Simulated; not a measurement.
## Br on the 1x1 (100) surface of monoclinic HfO2 (cut with top plane 2 O), one in a 1x1 cell, started at the site 'top O'

Host crystal: monoclinic HfO2, with a band gap (PBE, scalar-relativistic without spin-orbit coupling).

Calculation: r2SCAN, at the PBE geometry (plane waves to 500 eV, PAW).

Set-up: 25 atoms, 9.3 Å thick at the start under the adsorbate (thin: gaps and levels are the slab's own); mesh 4x4x1; 0.01 eV smearing; dipole correction on; single point; no symmetry held, on the structure that PBE left; spin-polarised, ending with about 1.0 μB a cell; orders that need a larger cell were not tried, no spin-orbit, no U, no dispersion correction. The program's check for a lower electronic state was not made. At the end it is bonded to Hf. In PBE it is, or lies within 0.03 eV of, the lowest of the starts that converged; the order may differ at this level.

```yaml
adsorption energy against ½ Br2(g) at the same level: -0.16 eV
gap_of_the_slab_on_its_k_mesh: 1.27 eV
highest_filled_level_below_the_top_vacuum_level: 7.57 eV
change_of_the_step_from_the_bottom_to_the_top_vacuum_level_against_the_clean_slab: 0.001 eV
height of the binding atom over the mean of the host atoms within 0.3 Å of the top one: 118.3 pm
magnetic_moment_of_the_cell: 1.00 μB
nearest_host_atoms_of_the_binding_atom: O at 2.46 Å, Hf at 2.78 Å, O at 3.25 Å
caution: the clean host was not checked against rearrangement in a larger or rattled cell
note: in the relaxation the adsorbate left its starting site by 2.3 Å
cost: very roughly 14 core-minutes
```

A negative adsorption energy means that the adsorbate is more stable on the surface than in its reference.
